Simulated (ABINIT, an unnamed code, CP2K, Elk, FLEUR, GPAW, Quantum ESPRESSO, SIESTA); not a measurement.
One structure in several programs: Li3N (P6/mmm, 4 atoms in the cell)

Self-consistent single point.

```yaml
crystal:
  lattice:
    - [3.57255, 0.00000, 0.00000]
    - [-1.78628, 3.09392, 0.00000]
    - [0.00000, 0.00000, 3.81494]
  atoms:
    - { symbol: Li, position: [0.00000, 0.00000, 0.50000] }
    - { symbol: Li, position: [0.33333, 0.66667, 0.00000] }
    - { symbol: Li, position: [0.66667, 0.33333, 0.00000] }
    - { symbol: N, position: [0.00000, 0.00000, 0.00000] }
```

All programs got the same cell, k-point mesh and kind of occupations (some realise fixed ones as a very narrow smearing) (in the unnamed code's words: kpoints.mp_grid.grid = 6 6 5; scf.occupations.method = fixed); potentials, basis and cutoffs are each program's usual ones.

```tsv
code	model	pressure (GPa)	gap on the mesh (eV)	k-points	cutoff
Elk	PBE, all-electron FP-LAPW, Elk's shipped species files, LAPW+lo basis	–	1.271	21	rgkmax 8
FLEUR	PBE, all-electron FLAPW (FLEUR), scalar-relativistic valence	–	1.212	21	Kmax 3.6 1/bohr
unnamed code	PBE, PAW files	2.64	1.197	21	30.9 Ry
Quantum ESPRESSO	PBE, SSSP 1.1.2 efficiency (PBE) pseudopotentials	2.73	1.199	21	45 Ry
ABINIT	PBE, PAW (JTH v2.0 PBE PAW)	2.75	1.195	21	26 Ha
SIESTA	GGA PBE, numerical atomic orbitals TZP, PseudoDojo PBE standard norm-conserving potentials (rewritten from UPF to PSML)	3.01	1.249	96	grid 400 Ry
CP2K	PBE, GPW, DZVP-MOLOPT-SR-GTH basis, GTH-PBE potentials (GTH_POTENTIALS)	3.95	1.282	92	grid 400 Ry
GPAW	PBE, GPAW PAW datasets PBE (gpaw-data 1.0.1)	–	1.176	21	900 eV
```

A dash marks a value that a program does not give, or that is left out as unsure.

Gaps are read on the mesh.

The spread over the programs that give each value: pressure within 1.31 GPa; gap on the mesh within 0.106 eV.

The starting cell comes from a database of computed structures (which also holds hypothetical and non-ambient phases and stackings), without a prior relaxation at this level. Its lattice was rescaled by a random factor within 2.5 % of one.

Why do the programs differ, and what cannot be compared?

Differences of this kind can come from the potentials, where these differ, and from what each basis and cutoff leave unconverged. The valence holds different numbers of electrons (FLEUR 8, the unnamed code 14, Quantum ESPRESSO 14, ABINIT 14, SIESTA 14, CP2K 14, GPAW 8). The zero of total energies and Fermi levels follows the potentials and each program's conventions, so they are not compared here. SIESTA and CP2K use small atom-centred bases, whose incompleteness enters pressures, forces and empty levels differently from a plane-wave cutoff. Elk and FLEUR treat all electrons, but the usual bases taken here (sphere radii, linearisation, local orbitals, empty states) were not tested for convergence, so the values are no reference for the others. The unnamed code's pressure is given at a fixed set of plane waves, as the other plane-wave codes print theirs; with its correction for the finite basis it is 2.76 GPa. The pressure of GPAW is left out: its cutoff lies under the one at which its stress was checked. The programs reduce the same mesh by symmetry to different extents, which changes the work and not the result. In the pressure, CP2K (by 1.22) lies more than 1 GPa from the median of the plane-wave programs.

Keys are those of the unnamed code.
